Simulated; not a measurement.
A geometry from early in the relaxation of Cu on the 1x1 (111) surface of fcc Al, one in a 1x1 cell, started at the site 'hollow Al-Al-Al over Al at depth 4.6 Å'.

```xyz
5
Lattice="2.8581 0.0000 0.0000 -1.4290 2.4752 0.0000 0.0000 0.0000 26.5000" Properties=species:S:1:pos:R:3 pbc="T T T"
Al     0.0000     1.6501     9.7631
Al     1.4290     0.8251    12.1036
Al     0.0000     0.0000    14.3964
Al     0.0000     1.6501    16.7369
Cu     1.4290     0.8251    18.7369
```

Set-up: 5 atoms, 7.0 Å thick at the start under the adsorbate (thin: gaps and levels are the slab's own); mesh 12x12x1; 0.1 eV smearing; dipole correction on; one frame; symmetry of the start imposed; no spin, no spin-orbit, no U, no dispersion correction.

**Question.** Which of the free atoms feel forces over three tenths of the largest in PBE run with an electronic-structure code, and what are they? Held atoms (counted from 1): 1, 2.

**Answer.** 

| atom | Fx (eV/Å) | Fy | Fz |
|---|---|---|---|
| Cu5 | 0.00 | 0.00 | -0.23 |
| Al4 | 0.00 | 0.00 | 0.15 |
